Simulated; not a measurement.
**A computed series for Si: point defects**

The reference is a 16-atom supercell of Si in the diamond structure (space group Fd-3m, No. 227; a = 5.444 Å) at its relaxed geometry.

One neutral defect a cell, atoms relaxed at fixed cell.

Calculations: r2SCAN, spin-orbit coupling left out.

| case | pressure | largest displacement of a host atom from its site in the perfect cell |
|---|---|---|
| perfect supercell | 0.0 GPa | – |
| Li interstitial (started 2.22 Å from the nearest host atom) | 1.2 GPa | 0.06 Å |
| H interstitial (started 2.22 Å from the nearest host atom) | 0.4 GPa | 0.03 Å |
| Ti on a Si site | [?] | [?] |
| Si interstitial (started 2.36 Å from the nearest host atom), symmetric start | 3.1 GPa | 0.05 Å |
| Ge on a Si site | 0.6 GPa | 0.03 Å |

Question: Complete the table.

Answer: 
- Ti on a Si site, pressure: 2.7 GPa
- Ti on a Si site, largest displacement of a host atom from its site in the perfect cell: 0.10 Å

Other magnetic orders, which the real material may have, were not ruled out. The cell is small, so the values are those of an ordered compound at a high defect concentration; dilute-limit values will differ. The mesh was chosen for an insulator and is coarse for the gapless case. Defects with a symmetric start kept the site's symmetry and may sit on a saddle; the others started slightly shaken. Starting moments died away, wholly or in part, for Li interstitial (started 2.22 Å from the nearest host atom), H interstitial (started 2.22 Å from the nearest host atom), Ti on a Si site and Si interstitial (started 2.36 Å from the nearest host atom) and more; another magnetic solution may exist.
